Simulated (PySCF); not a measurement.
PySCF 2.14.0, B3LYP/def2-svp, df: cluster of 7 water molecules, 21 atoms. The geometry is a generated start, not checked to be a minimum at this level.

```python
import time
import numpy
from pyscf import lib
from pyscf import gto, scf, dft, mp, cc, sgx
lib.logger.TIMER_LEVEL = 4
t0 = time.perf_counter()

mol = gto.M(
    atom='''
O      1.30311000     1.51774000     1.28317000
H      1.59898000     1.47332000     2.19253000
H      2.05274000     1.21273000     0.77183000
O      1.38727000     1.58628000    -1.76953000
H      0.68972000     1.00980000    -2.08181000
H      2.14391000     1.01003000    -1.66048000
O     -1.67474000     1.56434000     1.37001000
H     -2.13815000     1.60064000     0.53313000
H     -1.64434000     0.63248000     1.58717000
O     -1.66842000     1.53904000    -1.71261000
H     -2.51602000     1.09418000    -1.70165000
H     -1.32791000     1.38480000    -2.59392000
O      1.48825000    -1.58829000     1.31216000
H      0.85070000    -1.62381000     0.59892000
H      1.00146000    -1.87842000     2.08372000
O      1.41986000    -1.60130000    -1.88186000
H      0.53074000    -1.65328000    -1.53085000
H      1.98616000    -1.72248000    -1.11958000
O     -1.67175000    -1.53470000     1.27490000
H     -2.57950000    -1.83475000     1.22591000
H     -1.23207000    -2.18834000     1.81886000
''',
    basis='def2-svp',
    max_memory=3000,
    verbose=4,
)
mf = dft.RKS(mol, xc='b3lyp')
mf = mf.density_fit()
mf.chkfile = None
mf.kernel()
print('SCF converged:', mf.converged)
print('E(SCF) = %.10f' % mf.e_tot)
print('basis functions:', mol.nao_nr())
print('integrals held in memory:', getattr(mf, '_eri', None) is not None)
t1 = time.perf_counter()
print('wall of the SCF part: %.3f s' % (t1 - t0))
print('run ended')
```

```bash
OMP_NUM_THREADS=32 python -u run.py
```

The program reports basis functions: 168, grid points: 235888.

It runs on a single node (Arm Neoverse V2, 96 cores on 1 socket, no SMT, 1 L3 cache group).

On 32 threads, 32 BLAS threads this takes 4.3 s. Each time is the median wall time of two to five repeats, run one at a time on the otherwise empty machine; start-up is included. Unless noted, each process is bound to its own block of adjacent cores. The build: PyPI wheel: OpenMP (GNU), a bundled serial OpenBLAS 0.3.3 under its C layer, NumPy's threaded OpenBLAS held to generic ARMv8 kernels, libcint, Libxc; another build can shift the numbers. Scratch files lie in a memory file system. This build's BLAS runs threads of its own beside OpenMP's, on the same cores; «BLAS threads» counts them.

Q: Make this run faster without changing its result beyond 1.0 meV/atom in energy. Keep to 32 cores.

A: This is not unique; one that fits is going from 32 threads, 32 BLAS threads to 32 threads, 1 BLAS thread, one of the fastest among the values tried that keep the result.

```diff
-OMP_NUM_THREADS=32 python -u run.py
+OMP_NUM_THREADS=32 OPENBLAS_NUM_THREADS=1 python -u run.py
```

Time: 4.3 s to 3.0 s (1.5× as fast). The J and K builds (with the setup of the density fitting) go from 1.05 s to 0.53 s, and the exchange-correlation part from 2.2 s to 1.68 s. The slower run has 32 BLAS threads beside the program's own on the same cores, and burns 2.1 times the CPU time. These two results differ by: energy equal as printed. Others tried: 32 threads, 4 BLAS threads (3.0 s). 1 planned setting was not run, for want of time.
